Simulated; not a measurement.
**PbTe, response to strain**

The reference is PbTe in the rock salt structure (space group Fm-3m, No. 225).

```
CELL_PARAMETERS angstrom
      0.00000     3.26715     3.26715
      3.26715     0.00000     3.26715
      3.26715     3.26715     0.00000
ATOMIC_POSITIONS crystal
  Te 0.50000 0.50000 0.50000
  Pb 0.00000 0.00000 0.00000
```

Cartesian axes are those of the cell as printed.

Strains are applied to the cell and any free atomic positions relax; under biaxial strain the out-of-plane vector relaxes too.

The values are results of r2SCAN, no SOC, not measurements.

Computed cases, in order: biaxial strain −2.50 %, plane normal [111], relaxed out of plane; biaxial strain −2.08 %, plane normal [111], relaxed out of plane; biaxial strain −1.67 %, plane normal [111], relaxed out of plane; biaxial strain −1.25 %, plane normal [111], relaxed out of plane; biaxial strain −0.83 %, plane normal [111], relaxed out of plane; biaxial strain −0.42 %, plane normal [111], relaxed out of plane; the unstrained base.

Q: Between which two neighbouring cases does the gap turn between direct and indirect?

A: Between biaxial strain −0.42 %, plane normal [111], relaxed out of plane (1.02 eV, indirect, T → L) and the unstrained base (1.09 eV, direct at L). The whole series: biaxial strain −2.50 %, plane normal [111], relaxed out of plane: 0.62 eV, indirect, T → L; biaxial strain −2.08 %, plane normal [111], relaxed out of plane: 0.71 eV, indirect, T → L; biaxial strain −1.67 %, plane normal [111], relaxed out of plane: 0.80 eV, indirect, T → L; biaxial strain −1.25 %, plane normal [111], relaxed out of plane: 0.88 eV, indirect, T → L; biaxial strain −0.83 %, plane normal [111], relaxed out of plane: 0.96 eV, indirect, T → L; biaxial strain −0.42 %, plane normal [111], relaxed out of plane: 1.02 eV, indirect, T → L; the unstrained base: 1.09 eV, direct at L.

Spin-orbit coupling, missing from the scalar runs, can matter with Pb and Te. Stability against distortions was not tested. Labels are those of the standard path for the cell's own space group: T and L of the strained cells are both L points of the unstrained crystal. They are equivalent there, and the strain along [111] splits them, so the gap turns indirect as soon as this compression sets in, not at a finite threshold.
